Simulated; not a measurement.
Band offset of AlP/GaP (110) on Si by the potential line-up, from a (110) superlattice of 7 layers of AlP and 7 of GaP (both in the zinc blende type), in-plane lattice that of Si; the cell holds Al7P14Ga7. Offsets are the edge of GaP less that of AlP.

Levels used, each named beside its values: PBE (plane waves to 420 eV, PAW); HSE06 (plane waves to 420 eV, PAW); HSE06 with spin-orbit coupling (plane waves to 420 eV, PAW). Geometries and values that name no level are of the first. Values not marked SOC have no spin–orbit coupling; PBE gaps are too small against experiment. Its k-point mesh 6×5×1, Fermi–Dirac width 0.01 eV. HSE06 ran on meshes of its own (4×3×1, 5×4×5, 4×3×4); its edges and gaps are taken over the mesh and over extra points off it, mostly where PBE has its edges.

```csv
quantity (eV),AlP,GaP
valence edge over the bulk's mean potential (HSE06),2.288,3.038
conduction edge over the same (HSE06),4.527,5.296
```

In the superlattice the mean electrostatic potential energy in GaP lies -0.229 eV against that in AlP (PBE).

Question: Work out the offsets and the type of alignment.

Answer: Valence: 3.038 − (2.288) + (-0.229) = +0.52 eV. Conduction: 5.296 − (4.527) + (-0.229) = +0.54 eV. The junction is type II (staggered).
